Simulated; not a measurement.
The density of states at the Fermi level in a series of structures.

Cell A: Mo (bcc, Im-3m), 1 atom in the cell; spin state with PBE: run without spin, k-point mesh 26×26×26 on the run's own vectors.
```cif
data_Mo
_chemical_formula_sum 'Mo1'
_space_group_name_H-M_alt 'P 1'
_space_group_IT_number 1
_cell_length_a 2.73766
_cell_length_b 2.73766
_cell_length_c 2.73766
_cell_angle_alpha 109.471
_cell_angle_beta 109.471
_cell_angle_gamma 109.471
loop_
_space_group_symop_operation_xyz
  'x, y, z'
loop_
_atom_site_label
_atom_site_type_symbol
_atom_site_fract_x
_atom_site_fract_y
_atom_site_fract_z
_atom_site_occupancy
Mo1 Mo 0.00000 0.00000 0.00000 1
```

Cell B: W (bcc, Im-3m), 1 atom in the cell; spin state with PBE: run without spin, k-point mesh 26×26×26 on the run's own vectors.
```xyz
1
Lattice="-1.5919 1.5919 1.5919 1.5919 -1.5919 1.5919 1.5919 1.5919 -1.5919" Properties=species:S:1:pos:R:3 pbc="T T T"
W      0.0000     0.0000     0.0000
```

Cell C: TiN (rock salt, Fm-3m), 2 atoms in the cell; spin state with PBE: run without spin, k-point mesh 14×14×14 on the run's own vectors.
```yaml
crystal:
  lattice:
    - [0.00000, 2.12352, 2.12352]
    - [2.12352, 0.00000, 2.12352]
    - [2.12352, 2.12352, 0.00000]
  atoms:
    - { symbol: Ti, position: [0.00000, 0.00000, 0.00000] }
    - { symbol: N, position: [0.50000, 0.50000, 0.50000] }
```

Cell D: TaN (rock salt, Fm-3m), 2 atoms in the cell, k-point mesh 14×14×14 on the run's own vectors.
```
TaN
1.0
    0.00000     2.20862     2.20862
    2.20862     0.00000     2.20862
    2.20862     2.20862     0.00000
Ta N
1 1
Direct
  0.50000   0.50000   0.50000
  0.00000   0.00000   0.00000
```

All numbers come from an electronic-structure code, plane waves with PAW, the program's default PAW set, cutoff 500 eV. The structures are at rest with PBE; other levels are single points on them. Neutral cells; Fermi-Dirac smearing of at most 0.10 eV in the solids, energies taken to zero width. The lattices are those relaxed with PBE, so at other levels the solids can be strained. Spin-orbit coupling is left out. The d electrons get no Hubbard U. A dispersion term ran beside these levels; it doesn't touch the electrons. Both spins, broadened by a Gaussian of 0.2 eV on the run's mesh.

Q: What does r2SCAN give for the density of states at the Fermi level of each cell (states/eV per atom)?

A: 
```csv
cell,r2SCAN
A,0.57
B,0.41
C,0.44
D,0.42
```

With r2SCAN the value is highest for A. B, C and D lie too close together to rank at this broadening and these meshes.
